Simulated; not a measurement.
Start of a relaxation of silicon (0 0 1) on cubic CsPbBr3 (0 0 1) (film strained to the substrate, started from cuts of the bulks and a machine-learned relaxation; slabs Cs4Pb6Br16 and Si60, which can lie off the formulas), prepared with a machine-learned potential:

```xyz
86
Lattice="8.4853 0.0000 0.0187 0.0000 8.4853 -0.0032 -3.1117 -3.9011 32.1034" Properties=species:S:1:pos:R:3 pbc="T T T"
Cs     4.4586     3.7413     4.4516
Cs     0.2515    -0.2645     4.6147
Pb     4.7598    -0.1200     1.1666
Pb    -0.0882     4.2806     1.3750
Br     3.5733     2.8968     0.6299
Br     6.2927     6.1390     2.5165
Br     7.0038     1.7794     2.1707
Br     1.5446     7.0249     0.7735
Br     3.8018     0.1392     4.0111
Br     0.9617     4.5616     4.1876
Cs     4.0544     4.2278     9.8715
Cs    -0.2011     0.0302     9.8551
Pb     4.3274    -0.0282     7.3517
Pb     0.0962     4.1942     7.2104
Br     2.2942     2.1738     7.1424
Br     6.2337     6.0911     7.2614
Br     6.6673     1.8868     6.8034
Br     1.9838     6.5280     7.6230
Br     4.6559     0.6361    10.2161
Br     0.3122     3.6092    10.2962
Pb     4.5321    -0.7923    13.8964
Pb     0.2478     4.6528    13.1440
Br     2.6119     2.4406    13.6230
Br     6.3205     6.1115    12.0682
Br     6.6776     2.0544    13.7544
Br     2.1984     6.7532    12.1580
Si     4.3323     1.9277    17.0069
Si     0.9573     3.6503    16.9994
Si     2.5674    -1.5902    17.0286
Si    -0.8118     0.1546    16.9882
Si     5.9808     5.2993    17.0389
Si     2.9588     3.3704    15.7458
Si    -0.5092     5.0391    15.8079
Si     0.5841    -1.3003    15.7849
Si     5.9083     0.8719    15.6301
Si     4.0423     5.5893    15.7285
Si     5.0960    -0.6312    19.8115
Si     1.7519     1.0423    19.7638
Si     3.4814     4.4199    19.8364
Si     0.0267    -2.3416    19.8315
Si    -1.5891     2.7193    19.7885
Si     3.4254     0.1901    18.3433
Si     0.0846     1.8888    18.3302
Si     1.7514     5.2690    18.5000
Si    -1.6926    -1.4833    18.4338
Si     5.2076     3.5731    18.4413
Si     4.2957     1.8894    22.6023
Si     0.9056     3.5841    22.5815
Si     2.5886    -1.4947    22.5893
Si    -0.8037     0.1971    22.5849
Si     5.9884     5.2859    22.6070
Si     2.6071     2.7197    21.1952
Si    -0.7986     4.4285    21.2027
Si     0.8949    -0.6371    21.1905
Si     5.9916     1.0460    21.2023
Si     4.2969    -2.3437    21.2160
Si     5.1402    -0.6642    25.3876
Si     1.7364     1.0418    25.3630
Si     3.4262     4.4591    25.3783
Si     0.0448    -2.3503    25.3787
Si    -1.6507     2.7524    25.3574
Si     3.4451     0.1922    23.9895
Si     0.0454     1.8940    23.9700
Si     1.7383     5.2907    23.9720
Si    -1.6474    -1.5044    23.9776
Si     5.1289     3.5942    23.9952
Si     4.2760     1.9051    28.0696
Si     0.8370     3.6308    28.1413
Si     2.6124    -1.4670    28.2351
Si    -0.7532     0.1852    28.1264
Si    -2.5458    -3.1824    28.2041
Si     2.5494     2.7647    26.7383
Si    -0.8607     4.4637    26.7673
Si     0.9403    -0.6692    26.7678
Si    -2.4758     1.0386    26.7292
Si     4.2681    -2.3377    26.8047
Si     5.4567     0.0230    30.7657
Si     2.0328     1.7400    30.7932
Si     3.1183     3.8830    30.8388
Si    -0.0579    -2.4467    30.9585
Si    -1.9201     2.1965    30.7296
Si     3.4536     0.3078    29.5773
Si     0.0693     1.8928    29.5218
Si     1.7110    -3.1873    29.5844
Si    -1.6483    -1.4537    29.5592
Si     5.0661     3.5536    29.5412
```

Method: PBE (plane waves to 420 eV, PAW). No spin–orbit coupling; the runs are not spin-polarised. Its k-point mesh 3×3×1, Fermi–Dirac width 0.05 eV.

Held fixed: cell quantities a, b, gamma; free forces relaxed under 0.04 eV/Å.

### Question
What does it relax into, and how much energy is released?

### Answer
The energy falls by 2.933 eV, and the end has space group P1.

```xyz
86
Lattice="8.4844 0.0005 0.1248 0.0006 8.4849 -0.0769 -2.7118 -4.1797 32.7910" Properties=species:S:1:pos:R:3 pbc="T T T"
Cs     4.6734     3.8345     4.6728
Cs     0.7479    -0.5428     4.6385
Pb     4.7026     0.0463     1.1521
Pb    -0.5812     4.2206     1.3072
Br     3.0263     2.5569     0.5608
Br     5.1447     5.3371     0.7097
Br     6.8271     1.6120     2.4030
Br     1.1320     6.8295     0.6406
Br     4.4530    -1.0577     4.2864
Br     0.9505     4.2446     4.2419
Cs     4.3670     3.6303     9.9717
Cs    -0.1263    -0.4038     9.9592
Pb     4.6322    -0.5228     7.3776
Pb     0.4445     3.7223     7.2449
Br     2.7452     1.7850     6.9381
Br     6.5152     5.5757     7.5947
Br     6.9799     1.3961     6.9728
Br     2.2599     6.1059     7.7815
Br     4.6859     0.0253    10.2640
Br     0.6078     3.1789    10.1666
Pb     4.7100    -1.1462    14.2243
Pb     0.2060     4.1616    13.5509
Br     2.9479     2.5726    14.2244
Br     6.5605     5.7461    12.4969
Br     6.9915     1.7935    14.2606
Br     1.4075     7.4206    14.1185
Si     4.7630     1.8146    17.5371
Si     1.3321     3.5811    17.5686
Si     2.9860    -1.7346    17.6754
Si    -0.4838     0.0460    17.4700
Si     6.3681     5.1678    17.6161
Si     3.3704     3.3504    16.3976
Si    -0.1386     4.8468    16.2461
Si     0.9615    -1.5263    16.4876
Si     6.1718     0.4974    16.1535
Si     4.4685     5.5035    16.2572
Si     5.4393    -0.7105    20.4153
Si     2.0907     0.9469    20.2804
Si     3.8702     4.3145    20.3798
Si     0.3489    -2.4273    20.3903
Si    -1.2212     2.6103    20.2832
Si     3.8026     0.1099    18.9030
Si     0.4424     1.7772    18.8134
Si     2.1268     5.1706    19.0898
Si    -1.3489    -1.5855    18.9569
Si     5.6087     3.4489    19.0122
Si     4.6087     1.8172    23.1465
Si     1.2340     3.5164    23.0702
Si     2.9013    -1.5648    23.1534
Si    -0.4851     0.1254    23.0940
Si     6.3084     5.2103    23.1665
Si     2.9384     2.6297    21.7106
Si    -0.4676     4.3429    21.6826
Si     1.2281    -0.7135    21.7250
Si     6.3309     0.9635    21.7970
Si     4.6374    -2.4251    21.8221
Si     5.4369    -0.7172    25.9757
Si     2.0323     1.0004    25.8702
Si     3.6975     4.4144    25.8938
Si     0.3300    -2.4055    25.9204
Si    -1.3768     2.6903    25.8074
Si     3.7645     0.1304    24.5433
Si     0.3494     1.8424    24.4596
Si     2.0330     5.2311    24.4617
Si    -1.3304    -1.5671    24.4913
Si     5.4074     3.5302    24.5424
Si     4.5548     1.8987    28.5845
Si     1.0699     3.6034    28.6047
Si     2.8458    -1.5161    28.7710
Si    -0.4717     0.1202    28.6479
Si    -2.3019    -3.2066    28.7032
Si     2.8079     2.7260    27.2554
Si    -0.6138     4.4090    27.2084
Si     1.2204    -0.6967    27.2729
Si    -2.1691     0.9865    27.2132
Si     4.5334    -2.3823    27.3796
Si     5.6632    -0.1347    31.4304
Si     2.3740     1.7881    31.1226
Si     3.3305     3.9746    31.3617
Si    -0.1022    -3.0608    31.3895
Si    -1.7971     2.0541    31.1436
Si     3.7807     0.2425    30.0505
Si     0.2728     1.8878    30.0353
Si     1.8848    -3.1974    30.1081
Si    -1.3594    -1.5380    30.0718
Si     5.2875     3.5490    30.1001
```
